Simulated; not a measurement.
Start of a relaxation of Hf 2H (hh) (hcp, the stable phase at ambient conditions):

```xyz
2
Lattice="3.1678 0.0000 0.0000 -1.5839 2.7434 0.0000 0.0000 0.0000 5.1731" Properties=species:S:1:pos:R:3 pbc="T T T"
Hf     0.0000     0.0000     0.0000
Hf     0.0000     1.8290     2.5865
```

Computed with PBE (plane waves to 420 eV, PAW). Scalar-relativistic, without spin–orbit coupling. Its k-point mesh 21×21×11, Fermi–Dirac width 0.05 eV.

Held fixed: nothing of the cell; free forces relaxed under 0.01 eV/Å.

### Question
What does it relax into, and how much energy is released?

### Answer
The energy falls by 0.012 eV, and the end has space group P6_3/mmc, which the start had and the run cannot lower.

```xyz
2
Lattice="3.2040 0.0000 0.0000 -1.6020 2.7748 0.0000 0.0000 0.0000 5.0694" Properties=species:S:1:pos:R:3 pbc="T T T"
Hf     0.0000     0.0000     0.0000
Hf     0.0000     1.8498     2.5347
```
